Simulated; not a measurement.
A computed series for SnO: response to strain

Take SnO (space group P4/nmm, No. 129; a = 3.769 Å, c = 4.557 Å; layered, stacked along the Cartesian z axis; relaxed with 0.1 eV smearing) as the base. Axes: x, y, z lie along a, b, c of the conventional cell.

Strains are applied to the cell and any free atomic positions relax; under biaxial strain the out-of-plane vector relaxes too.

The values are results of PBEsol-D3(BJ) (plane waves to 420 eV, PAW, scalar-relativistic without spin-orbit coupling), not measurements.

Candidates:
(a) biaxial strain +1.80 %, plane normal [001], relaxed out of plane
(b) biaxial strain +2.40 %, plane normal [001], relaxed out of plane
(c) biaxial strain +3.00 %, plane normal [001], relaxed out of plane

Question: Order them by out-of-plane strain, lowest first.

Answer: (c) biaxial strain +3.00 %, plane normal [001], relaxed out of plane (-2.17 %), (b) biaxial strain +2.40 %, plane normal [001], relaxed out of plane (-1.69 %), (a) biaxial strain +1.80 %, plane normal [001], relaxed out of plane (-1.23 %)

Stability against distortions was not tested. All final runs are without spin polarisation.

The program is a first-principles code.
